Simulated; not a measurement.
## Ni2Ge, response to strain

Base system: Ni2Ge (space group P6_3/mmc, No. 194; a = 3.9801 Å, c = 5.0382 Å; non-magnetic; a cell from a computed database, its experimental status unchecked). Axes: x lies along a and z along c of the hexagonal cell.

Strains are applied to the cell and any free atomic positions relax; under biaxial strain the out-of-plane vector relaxes too; under stress the whole cell relaxes.

Computed with plane-wave PAW DFT at the r2SCAN level (unnamed code 500 eV), scalar-relativistic without spin-orbit coupling, earlier PAW set.

Notes on the quantities. pressure: mean of the normal stresses, compression positive.

```csv
change,pressure,shortest interatomic distance,space group
base,0.0 GPa,4.342 bohr,P6_3/mmc (No. 194)
"biaxial strain −3.62 %, plane normal [001], relaxed out of plane",12.1 GPa,4.185 bohr,P6_3/mmc (No. 194)
"biaxial strain +1.53 %, plane normal [001], relaxed out of plane",-4.2 GPa,4.409 bohr,P6_3/mmc (No. 194)
"biaxial strain +3.17 %, plane normal [001], relaxed out of plane",-8.0 GPa,4.480 bohr,P6_3/mmc (No. 194)
isotropic strain −5.68 %,53.2 GPa,4.096 bohr,P6_3/mmc (No. 194)
uniaxial strain ε_xx = +2.13 %,?,4.367 bohr,Cmcm (No. 63)
uniaxial strain ε_zz = −2.73 %,5.4 GPa,4.342 bohr,P6_3/mmc (No. 194)
uniaxial strain ε_zz = +4.73 %,-6.9 GPa,4.342 bohr,P6_3/mmc (No. 194)
"uniaxial stress, 5 GPa tension along x",–,?,Cmcm (No. 63)
```

Complete the table.


- uniaxial strain ε_xx = +2.13 %, pressure: -4.1 GPa
- uniaxial stress, 5 GPa tension along x, shortest interatomic distance: 4.321 bohr

Without a gap, meshes like the base's 14×14×9 leave anisotropic stresses uncertain by several tenths of a GPa, and small strain energies with them. Beyond what the load breaks, stability against distortions was not tested. Seeded moments were not kept for the base. The final runs are not spin-polarised.
